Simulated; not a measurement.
# C: pressure series

Base system: C in the diamond structure (space group Fd-3m, No. 227).

```yaml
crystal:
  lattice:
    - [0.00000, 1.78581, 1.78581]
    - [1.78581, 0.00000, 1.78581]
    - [1.78581, 1.78581, 0.00000]
  atoms:
    - { symbol: C, position: [0.50000, 0.50000, 0.50000] }
    - { symbol: C, position: [0.75000, 0.75000, 0.75000] }
```

Cell and atoms are relaxed at each pressure.

Levels (PAW, earlier PAW set): PBE (420 eV, scalar-relativistic without spin-orbit coupling); r2SCAN (500 eV, no spin-orbit coupling).

The base cell above is that of PBE; each level relaxes its own structures.

```tsv
case	smallest direct gap, PBE	smallest direct gap, r2SCAN
pressure −2 GPa	5.57 eV	5.88 eV
pressure −1 GPa	5.57 eV	5.89 eV
pressure 1.8 GPa	5.59 eV	5.90 eV
pressure 4.2 GPa	5.61 eV	___
pressure 9 GPa	5.64 eV	___
pressure 18 GPa	5.69 eV	6.00 eV
pressure 30 GPa	5.75 eV	6.06 eV
pressure 45 GPa	5.83 eV	___
pressure 60 GPa	5.89 eV	___
```

Some entries are withheld; estimate them.


- pressure 4.2 GPa, smallest direct gap, r2SCAN: 5.92 eV
- pressure 9 GPa, smallest direct gap, r2SCAN: 5.95 eV
- pressure 45 GPa, smallest direct gap, r2SCAN: 6.14 eV
- pressure 60 GPa, smallest direct gap, r2SCAN: 6.21 eV

PBE lies below r2SCAN in every row, by 0.31 eV to 0.31 eV. Near ties aside, they put the cases in the same order.

Load acts through the strain it causes; cell and atoms are relaxed under it. Whether these cells are dynamically stable was not tested. Competing high-pressure phases were not computed.
